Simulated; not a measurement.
A structure of rock-salt TaN (1 1 1) on rock-salt MgO (1 1 1) (film strained to the substrate, faces as cut) off equilibrium:

```xyz
19
Lattice="3.0078 0.0000 -0.0049 1.5039 2.6048 0.0700 -1.5499 0.2852 25.8197" Properties=species:S:1:pos:R:3 pbc="T T T"
Mg     2.2748     0.6770     1.3601
Mg     3.7194     1.5319     3.9157
Mg     2.2010     2.3492     6.3874
Mg     2.2136     0.5429     8.8053
Mg     0.7531     1.3292    11.2890
Mg     2.3580     2.0776    13.7879
O      2.2263     2.4252     2.7471
O      2.2058     0.6402     5.1225
O      0.7000     1.4489     7.5979
O      2.2287     2.2420    10.0708
O      2.2857     0.4158    12.4550
N      0.8882     1.1509    15.0675
N     -0.5161     1.8845    17.7512
N      1.0599     2.6347    20.5363
N      1.0676     0.8337    23.2499
Ta     0.9496     2.8467    16.4227
Ta     1.0860     0.9197    19.1106
Ta    -0.4058     1.7063    21.8766
Ta     1.0362     2.5628    24.5453
```

All values below come from PBE (plane waves to 420 eV, PAW). No spin–orbit coupling; the runs are not spin-polarised. Its k-point mesh 12×12×1, Fermi–Dirac width 0.05 eV.

Q: What forces act on the atoms (eV/Å, in the order given), and what is the pressure?

A: 
| atom | Fx | Fy | Fz |
|---|---|---|---|
| Mg1 | -0.038 | 0.018 | 0.284 |
| Mg2 | 0.014 | -0.011 | 0.205 |
| Mg3 | 0.029 | -0.024 | 0.280 |
| Mg4 | 0.025 | -0.003 | -0.055 |
| Mg5 | 0.034 | -0.016 | -0.239 |
| Mg6 | -0.040 | 0.028 | -0.702 |
| O7 | 0.023 | -0.001 | -0.857 |
| O8 | 0.022 | -0.011 | -0.187 |
| O9 | 0.031 | -0.020 | -0.087 |
| O10 | 0.045 | -0.025 | 0.070 |
| O11 | 0.056 | -0.057 | 0.571 |
| N12 | 0.271 | 0.024 | 0.377 |
| N13 | 0.107 | 0.161 | 0.157 |
| N14 | 0.182 | -0.122 | 0.213 |
| N15 | -0.157 | 0.077 | -0.703 |
| Ta16 | -0.252 | -0.231 | 0.269 |
| Ta17 | -0.297 | 0.149 | -0.379 |
| Ta18 | -0.188 | 0.158 | 0.322 |
| Ta19 | 0.133 | -0.095 | 0.461 |

Pressure: 1.53 GPa.
